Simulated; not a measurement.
Starting structure for Li on the 1x1 (10-10) surface of wurtzite ZnO (cut with top plane O + Zn), one in a 1x1 cell, started at the site 'bridge Zn-Zn (span 3.3 Å) #2'.

Host crystal: wurtzite ZnO, with a band gap (PBE, scalar-relativistic without spin-orbit coupling).

```
CELL_PARAMETERS angstrom
      3.27949     0.00000     0.00000
      0.00000     5.29379     0.00000
      0.00000     0.00000    28.50000
ATOMIC_POSITIONS crystal
  O  0.50000 0.37743 0.33452
  Zn 0.50000 0.03125 0.34633
  O  0.00000 0.87215 0.36753
  Zn 0.00000 0.49479 0.36289
  O  0.00000 0.37176 0.43285
  Zn 0.00000 0.99599 0.43628
  O  0.50000 0.87015 0.46746
  Zn 0.50000 0.49048 0.46515
  O  0.50000 0.37015 0.53254
  Zn 0.50000 0.99048 0.53485
  O  0.00000 0.87176 0.56715
  Zn 0.00000 0.49599 0.56372
  O  0.00000 0.37215 0.63247
  Zn 0.00000 0.99479 0.63711
  O  0.50000 0.87743 0.66548
  Zn 0.50000 0.53125 0.65367
  Li 0.25000 0.26302 0.72303
```

Calculation: PBE (plane waves to 420 eV, PAW).

Slab: 17 atoms, 9.4 Å thick at the start under the adsorbate (thin: gaps and levels are the slab's own); k 6x4x1, smearing 0.01 eV, dipole-corrected; 8 atoms held, the rest relaxed; no symmetry held; spin-polarised, no spin-orbit, no U, no dispersion correction. Held atoms (counted from 1): 1, 2, 3, 4, 5, 6, 7, 8.

Q: Which atoms move most when this structure relaxes, how far, and what energy is gained?

A: the energy falls by 1.12 eV. The run ends with a moment of 0.1 μB a cell. At the end it is bonded to 2 O + 3 Zn. In PBE it is, or lies within 0.03 eV of, the lowest of the starts that converged. Moves over a fifth of the largest (Å, atoms counted from 1):

| atom | Δx | Δy | Δz |
|---|---|---|---|
| Li17 | -0.81 | -2.07 | -0.29 |

Path of the relaxation:

| step | E − E_final (eV) |
|---|---|
| 1 | 1.121 |
| 3 | 0.671 |
| 6 | 0.186 |
| 8 | 0.166 |
| 10 | 0.148 |
| 12 | 0.080 |
| 15 | 0.003 |
| 17 | 0.000 |
